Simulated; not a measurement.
A 96-atom cell of Mo on the Si site in 4H silicon carbide, charge +2, off equilibrium (a step of a relaxation). The numbers are results of PBE, PAW (plane waves to 420 eV), not measurements. 2×2×2 shifted k-points, no spin polarisation. The relaxation began from host sites, with small random moves. Other starts of this defect can end lower.

```
96
Lattice="9.282 0.000 0.000 0.000 10.718 0.000 0.000 0.000 10.129" Properties=species:S:1:pos:R:3 pbc="T T T"
Mo    -0.007     0.011     5.005
Si     0.008     0.002    10.132
Si     0.016     1.773     2.475
Si     0.006     3.576     7.590
Si     1.597     0.904     7.564
Si     1.554     2.659     5.007
Si     1.555     2.683    10.126
Si     1.539     4.463     2.534
C     -0.045    -0.031     1.871
C     -0.035     0.047     6.972
C      0.050     1.766     4.409
C     -0.009     3.574     9.501
C      1.546     0.888     9.494
C      1.542     2.679     1.904
C      1.558     2.622     6.950
C      1.546     4.475     4.437
Si    -0.008     5.362     5.066
Si     0.009     5.360    10.126
Si    -0.007     7.151     2.530
Si    -0.010     8.905     7.649
Si     1.553     6.255     7.590
Si     1.606     8.049     5.061
Si     1.539     8.035    10.127
Si     1.553     9.765     2.533
C      0.003     5.364     1.904
C     -0.003     5.364     6.968
C     -0.053     7.143     4.408
C     -0.001     8.932     9.510
C      1.550     6.257     9.508
C      1.548     8.041     1.889
C      1.544     7.979     6.952
C      1.575     9.779     4.410
Si     3.143    -0.013     5.095
Si     3.087     0.005    10.132
Si     3.093     1.781     2.538
Si     3.094     3.578     7.604
Si     4.646     0.892     7.604
Si     4.643     2.681     5.072
Si     4.636     2.687    10.131
Si     4.641     4.457     2.533
C      3.090     0.000     1.905
C      3.119    -0.055     6.959
C      3.090     1.839     4.408
C      3.087     3.576     9.497
C      4.642     0.902     9.500
C      4.647     2.674     1.894
C      4.647     2.680     6.955
C      4.633     4.470     4.438
Si     3.098     5.366     5.059
Si     3.089     5.363    10.121
Si     3.085     7.143     2.531
Si     3.096     8.927     7.589
Si     4.633     6.254     7.592
Si     4.644     8.041     5.071
Si     4.633     8.035    10.129
Si     4.637     9.818     2.528
C      3.089     5.354     1.903
C      3.098     5.354     6.968
C      3.097     7.154     4.438
C      3.092     8.924     9.497
C      4.646     6.252     9.493
C      4.633     8.042     1.900
C      4.648     8.036     6.967
C      4.646     9.819     4.441
Si     6.197     0.014     5.121
Si     6.182     0.006    10.128
Si     6.190     1.780     2.525
Si     6.181     3.568     7.595
Si     7.710     0.852     7.561
Si     7.714     2.731     5.040
Si     7.729     2.677    10.122
Si     7.739     4.471     2.538
C      6.184     0.003     1.890
C      6.182    -0.053     6.989
C      6.231     1.776     4.477
C      6.188     3.566     9.495
C      7.740     0.886     9.502
C      7.735     2.676     1.889
C      7.676     2.684     6.965
C      7.732     4.474     4.436
Si     6.190     5.351     5.059
Si     6.189     5.368    10.127
Si     6.194     7.151     2.536
Si     6.187     8.926     7.603
Si     7.740     6.260     7.598
Si     7.701     8.084     5.082
Si     7.737     8.044    10.121
Si     7.702     9.833     2.580
C      6.192     5.352     1.901
C      6.182     5.364     6.966
C      6.185     7.150     4.443
C      6.192     8.940     9.500
C      7.737     6.251     9.492
C      7.733     8.039     1.889
C      7.696     8.049     6.918
C      7.743     9.816     4.495
```

Q: Which atoms (counted from 1) feel the largest forces, and how much energy is released by the end of this relaxation?

A: 
```json
[
 {"atom": "C96", "Fx": "-2.62", "Fy": "-0.27", "Fz": "-1.53", "size (eV/Å)": "3.05"},
 {"atom": "C11", "Fx": "-1.19", "Fy": "2.63", "Fz": "-0.96", "size (eV/Å)": "3.05"},
 {"atom": "Si86", "Fx": "0.54", "Fy": "-2.75", "Fz": "-0.20", "size (eV/Å)": "2.81"},
 {"atom": "Mo1", "Fx": "1.86", "Fy": "-0.81", "Fz": "1.80", "size (eV/Å)": "2.71"},
 {"atom": "Si22", "Fx": "-1.75", "Fy": "-1.94", "Fz": "0.43", "size (eV/Å)": "2.65"},
 {"atom": "Si69", "Fx": "-0.90", "Fy": "1.80", "Fz": "1.46", "size (eV/Å)": "2.49"}
]
```
Relaxation lowers the energy by 1.74 eV.
